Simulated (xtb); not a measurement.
xtb 6.7.1, GFN2-xTB: W(NMe)(OH)(NMe2)3 (C[N]=[W]([OH])([N](C)C)([N](C)C)[N](C)C), 35 atoms. The geometry is a generated start, not checked to be a minimum at this level.

```
Item                       Value
-----------------  -------------
run flags                 --grad
method                  GFN2-xTB
--acc                1 (default)
--etemp (K)        300 (default)
basis functions               80
valence electrons             82
```

Charge 0 and multiplicity 1 are set for this test and not shown to be the ground state.

One run each on 1 thread. Values of broydamp tried: 0.02, 0.05, 0.1, 0.2, 0.4 (default), 0.6, 0.8, 1.

Question: Which value of broydamp needs the fewest SCC iterations, and what happens away from it?

Answer: Fewest SCC iterations, within one of each other: 0.1 with 23, 0.2 with 24, 0.4 (default) with 23, 0.6 with 23. The count rises to 35 at 0.02. All converge to one solution.

```json
[
 {"broydamp": "0.02", "SCC iterations": "35", "end": "same solution"},
 {"broydamp": "0.05", "SCC iterations": "29", "end": "same solution"},
 {"broydamp": "0.1", "SCC iterations": "23", "end": "same solution"},
 {"broydamp": "0.2", "SCC iterations": "24", "end": "same solution"},
 {"broydamp": "0.4 (default)", "SCC iterations": "23", "end": "same solution"},
 {"broydamp": "0.6", "SCC iterations": "23", "end": "same solution"},
 {"broydamp": "0.8", "SCC iterations": "25", "end": "same solution"},
 {"broydamp": "1", "SCC iterations": "26", "end": "same solution"}
]
```
